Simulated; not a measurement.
**By hand: energy of one form of BeS over another**

We look at the energy of one form of BeS over another. The value is E(A) − E(B), in meV per atom.

A: BeS (rock salt, Fm-3m), 2 atoms in the cell; this is a structure built by hand that this text hasn't matched to a measured one.
```yaml
crystal:
  lattice:
    - [0.00000, 2.31449, 2.31449]
    - [2.31449, 0.00000, 2.31449]
    - [2.31449, 2.31449, 0.00000]
  atoms:
    - { symbol: Be, position: [0.00000, 0.00000, 0.00000] }
    - { symbol: S, position: [0.50000, 0.50000, 0.50000] }
```

B: BeS (wurtzite, P6₃mc), 4 atoms in the cell; this is a structure built by hand that this text hasn't matched to a measured one.
```
CELL_PARAMETERS angstrom
      3.43934     0.00000     0.00000
     -1.71967     2.97855     0.00000
      0.00000     0.00000     5.66718
ATOMIC_POSITIONS crystal
  Be 0.33333 0.66667 0.99956
  S  0.66667 0.33333 0.12544
  Be 0.66667 0.33333 0.49956
  S  0.33333 0.66667 0.62544
```

Setting: static, neutral cells (PAW) whose structures rest at the PBE level. The program runs with its default PAW set. Other levels take these structures. The lattices are those relaxed with PBE, so at other levels the solids can be strained. A dispersion term (D3(BJ), or D4 for r2SCAN) was computed beside these levels and is taken off wherever the name lacks it. No phonons were computed, so the higher form may be unstable once its symmetry is let go.

Total energies of the cells in eV, at zero smearing width. They compare only within one column; the weights balance every element.

```csv
cell,atoms,weight,r2SCAN
A: BeS (rock salt),2,+2,-1000.35957
B: BeS (wurtzite),4,−1,-2003.16164
```

r2SCAN: 2 × (-1000.35957) − (-2003.16164) = 2.442 eV; dividing by 4 atoms gives 611 meV/atom.

What follows from the r2SCAN value: Against the thermal energy at 300 K, k_BT = 25.9 meV, the difference of 610.6 meV per atom is 24 k_BT. To turn the order at 1000 K, where k_BT = 86.2 meV, the higher one would need 7.1 k_B per atom more entropy.
